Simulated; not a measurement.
The parent structure is ZnSnO₃ (space group R3c, No. 161).

```yaml
crystal:
  lattice:
    - [2.67093, 1.54206, 4.73645]
    - [-2.67093, 1.54206, 4.73645]
    - [0.00000, -3.08413, 4.73645]
  atoms:
    - { symbol: Zn, position: [0.29375, 0.29375, 0.29375] }
    - { symbol: Zn, position: [0.79375, 0.79375, 0.79375] }
    - { symbol: Sn, position: [0.01220, 0.01220, 0.01220] }
    - { symbol: Sn, position: [0.51220, 0.51220, 0.51220] }
    - { symbol: O, position: [0.72372, 0.11700, 0.40362] }
    - { symbol: O, position: [0.40362, 0.72372, 0.11700] }
    - { symbol: O, position: [0.11700, 0.40362, 0.72372] }
    - { symbol: O, position: [0.90362, 0.61700, 0.22372] }
    - { symbol: O, position: [0.22372, 0.90362, 0.61700] }
    - { symbol: O, position: [0.61700, 0.22372, 0.90362] }
```

Cartesian axes are those of the cell as printed.

The values are results of Kohn–Sham DFT with the PBE functional, run with PAW and 420 eV plane waves, no SOC, not measurements.

Strains are applied to the cell and any free atomic positions relax.

One change was made to it. Results:

The band gap increases by 0.11 eV, from 1.10 eV to 1.21 eV; the energy goes up by 9.1 meV/atom.

Which of these changes matches the shifts?
A. uniaxial strain ε_yy = −2.87 %
B. isotropic strain −2.55 %
C. uniaxial strain ε_zz = +0.62 %
D. strain tensor (xx, yy, zz, yz, xz, xy) = (−0.60, +0.22, +1.56, −0.34, +0.04, −0.81) %

A, uniaxial strain ε_yy = −2.87 %. For comparison, the band gap in the other runs: uniaxial strain ε_zz = +0.62 % gives 1.06 eV; strain tensor (xx, yy, zz, yz, xz, xy) = (−0.60, +0.22, +1.56, −0.34, +0.04, −0.81) % gives 0.98 eV; isotropic strain −2.55 % gives 1.57 eV.

Stability against distortions was not tested.
